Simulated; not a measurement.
The starting structures come from a database of crystals and need not be the phases stable at ambient conditions.

By PBEsol, the system below comes out a metal.

Number of open channels a spin (the run has no spin polarisation) at the Fermi level over the two-dimensional zone of AlCu (Pm-3m, CsCl type, not sure to be the ambient phase, 2 atoms a cell, 13.5 Å³ an atom, -5 GPa at this level), current along the normal of (111), in fractions of the in-plane reciprocal vectors; no spin-orbit coupling.

All values below come from PBEsol (plane waves, PAW).

```
|996300033300036990000033300000|
|069333003300333960000003300000|
|003363333333333633000000330000|
|003336333303333633300003363300|
|000333633300333633300033333333|
|330333363300033633330333330333|
|033633333630003633333633000000|
|000330000363003630000330000000|
|000333000033303330000333000000|
|003333300003333330000333330000|
|963333333333366663333333333369|
|999966666663366066336666666999|
|996333333333336666333333333336|
|000333333300003666300003333333|
|000000033300003330333000033300|
|000000003300003630036300003300|
|000000033633333630003633333633|
|330000333333333630000363333333|
|033333333000333633300333633300|
|000336330000333633330333363330|
|000003300000033633333333336330|
|000003330000033933333633333933|
|900000333000009963000333000369|
|990000033000009990000033000009|
```
Scale: ten equal steps from 1 (start of '0') to 4 (end of '9'), in the order '0123456789'; x runs from -0.500 to 0.467, y from -0.500 (bottom) to 0.467 (top).

Problem. The cell's area is 15.56 Å². Estimate the mean number of channels and the conductance per area of one spin.

Solution. Mean 1.79 channels, 0 % of the zone closed; G/A = 3.874 × 10⁻⁵ S × 1.79 / 15.56 Å² = 0.45 × 10¹⁵ S/m².
